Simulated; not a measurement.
Start from BaF2 in the fluorite structure (space group Fm-3m, No. 225).

```
BaF2
1.0
    0.00000     3.12321     3.12321
    3.12321     0.00000     3.12321
    3.12321     3.12321     0.00000
Ba F
1 2
Direct
  0.00000   0.00000   0.00000
  0.25000   0.25000   0.25000
  0.75000   0.75000   0.75000
```

Cartesian axes are those of the cell as printed.

Level of theory: plane-wave PAW DFT at the PBE level (unnamed code 420 eV), no SOC.

Strains are applied to the cell and any free atomic positions relax; under biaxial strain the out-of-plane vector relaxes too; under stress the whole cell relaxes.

One change was made to it. Results:

```json
[
 {"quantity": "volume per atom", "base": "20.31 Å³", "after": "19.33 Å³"},
 {"quantity": "band gap", "base": "6.73 eV", "after": "6.84 eV"}
]
```

### Question
Which change produced these results?
A) isotropic strain +0.85 %
B) biaxial strain −2.59 %, plane normal [001], relaxed out of plane
C) tensor shear ε_xz = −2.89 %
D) biaxial strain −4.44 %, plane normal [110], relaxed out of plane
E) uniaxial stress, 8 GPa tension along z

### Answer
D, biaxial strain −4.44 %, plane normal [110], relaxed out of plane. For comparison, the band gap in the other runs: isotropic strain +0.85 % gives 6.61 eV; tensor shear ε_xz = −2.89 % gives 6.71 eV; biaxial strain −2.59 %, plane normal [001], relaxed out of plane gives 6.80 eV; uniaxial stress, 8 GPa tension along z gives 6.08 eV.

Stability under load was not tested beyond the relaxation.
